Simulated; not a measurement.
Consider Fe$_{4}$N (space group Pm-3m, No. 221; a = 3.786 Å; ferromagnetic; a cell from a computed database, its experimental status unchecked).

(Cell as relaxed with PBE.)

Levels (PAW): PBE (420 eV, no SOC); PBEsol (420 eV, without spin-orbit coupling).

Each level relaxes its own structure.

| base | PBE | PBEsol |
|---|---|---|
| volume per atom | 10.85 Å³ | 10.04 Å³ |
| lattice parameter a | 3.786 Å | 3.690 Å |
| band gap | zero | zero |
| largest site moment | 2.99 μB | 2.97 μB |

One thing is altered: cell and atoms relaxed at a pressure of 1.5 GPa.

```
quantity                       PBE         PBEsol
-------------------  -------------  -------------
lattice parameter a        3.776 Å        3.680 Å
magnetic state       ferromagnetic  ferromagnetic
```

PBE's lattice parameter a lies 0.096 Å above PBEsol's (2.6 %); both are ferromagnetic, but PBEsol's state has lower moments: 7.5 μB per cell against PBE's 9.8 μB, with 1.43 μB against 2.12 μB on each face-centre iron. The smaller moments go with the smaller cell, so the difference in a isn't that of two functionals in one and the same magnetic state. Whether PBEsol also has a higher-moment solution was not tested. Neither level is exact; PBEsol is the comparison here, not a measurement.

The magnetic state is the one reached from the starting moments; the real material's order can differ, and small cells can't hold many antiferromagnetic ones. Load acts through the strain it causes; cell and atoms are relaxed under it. No phonon test of stability was made.
